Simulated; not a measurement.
End structure of the (100) surface of fluorite in its 1x1 cell (cut with top plane Ca, bottom plane Ca), relaxed from an ideal cut (the real face may reconstruct), outermost plane spacing 1.38 Å in the ideal cut (one of several cuts of this face), with 1 Ca a cell over the bulk's ratio, from a spin-polarised start:

```xyz
13
Lattice="3.8962 0.0000 0.0000 0.0000 3.8962 0.0000 0.0000 0.0000 27.5000" Properties=species:S:1:pos:R:3 pbc="T T T"
Ca     1.9481     1.9481     8.2744
F      0.0000     1.9481     9.6164
F      1.9481     0.0000     9.6164
Ca     0.0000     0.0000    10.9933
F      1.9481     0.0000    12.3717
F      0.0000     1.9481    12.3717
Ca     1.9481     1.9481    13.7500
F      0.0000     1.9481    15.1283
F      1.9481     0.0000    15.1283
Ca     0.0000     0.0000    16.5067
F      1.9481     0.0000    17.8836
F      0.0000     1.9481    17.8836
Ca     1.9481     1.9481    19.2256
```

Model: 13-atom slab, Ca5F8, 11.0 Å thick at the start, 7x7x1 mesh, Fermi-Dirac 0.025 eV, dipole correction, all atoms relaxed; symmetry of the start imposed; spin-polarised from one start with parallel moments (other orders not tried), no spin-orbit, no U. The slab shows no gap over 0.04 eV on its mesh. The starting moment vanished.

**Question.** Predict the ionisation potential (bulk valence edge below the top vacuum level) from PBE.

**Answer.** 10.14 eV
